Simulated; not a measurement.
# Effect of B vacancy, symmetric start on BP

The reference is an 8-atom supercell of BP in the zinc blende structure (space group F-43m, No. 216; a = 4.520 Å) at its relaxed geometry.

One thing is altered: a neutral B vacancy, symmetric start, atoms relaxed at fixed cell.

Level of theory: plane-wave PAW DFT at the PBEsol level (unnamed code 420 eV), spin-orbit coupling left out. Settings: 5×5×5 k-points, 0.01 eV Fermi–Dirac smearing.

| quantity | base | changed | shift |
|---|---|---|---|
| pressure | 0.0 GPa | -4.0 GPa | -4.05 GPa |
| energy gained by relaxation | – | 0.00 eV | – |
| largest displacement of a host atom from its site in the perfect cell | – | 0.00 Å | – |
| mean distance from the defect site to its nearest host atoms | 1.96 Å | 1.96 Å | 0.00 Å |

The magnetic state is the one reached from the starting moments; the real material's order can differ, and small cells can't hold many antiferromagnetic ones. In so small a cell the defect repeats every few ångströms: this is an ordered compound, not a dilute defect. A case with no gap was solved on a k-mesh chosen for an insulator, which is coarse for it. The defect started on the symmetric site and kept its symmetry, so it may sit on a saddle. The defect cell is spin-polarised and ends with 0.3 μB, a fractional moment that hangs on the mesh and smearing.
